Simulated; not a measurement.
Start of a relaxation of PbI2 on PbI2 (PbI2 octahedral (1T); facing atoms over hollows or bridges):

```yaml
crystal:
  lattice:
    - [4.55003, 0.00000, 0.00000]
    - [-2.27502, 3.94044, 0.00000]
    - [0.00000, 0.00000, 28.58000]
  atoms:
    - { symbol: I, position: [0.66667, 0.33333, 0.31491] }
    - { symbol: Pb, position: [0.00000, 0.00000, 0.38034] }
    - { symbol: I, position: [0.33333, 0.66667, 0.44577] }
    - { symbol: I, position: [0.66667, 0.33333, 0.55423] }
    - { symbol: Pb, position: [0.33333, 0.66667, 0.61966] }
    - { symbol: I, position: [0.00000, 0.00000, 0.68509] }
```

Level of theory: PBE+D3(BJ) (plane waves to 420 eV, PAW). Scalar-relativistic, without spin–orbit coupling. Its k-point mesh 9×9×1, Fermi–Dirac width 0.01 eV. A dipole correction is on.

Held fixed: the whole cell; free forces relaxed under 0.012 eV/Å.

**Question.** What does it relax into, and how much energy is released?

**Answer.** The energy falls by 0.011 eV, and the end has space group P3m1, which the start had and the run cannot lower; the largest move of an atom within the cell is 0.133 Å (I6).

```yaml
crystal:
  lattice:
    - [4.55003, 0.00000, 0.00000]
    - [-2.27502, 3.94044, 0.00000]
    - [0.00000, 0.00000, 28.58000]
  atoms:
    - { symbol: I, position: [0.66667, 0.33333, 0.31025] }
    - { symbol: Pb, position: [0.00000, 0.00000, 0.37687] }
    - { symbol: I, position: [0.33333, 0.66667, 0.44322] }
    - { symbol: I, position: [0.66667, 0.33333, 0.55677] }
    - { symbol: Pb, position: [0.33333, 0.66667, 0.62314] }
    - { symbol: I, position: [0.00000, 0.00000, 0.68975] }
```
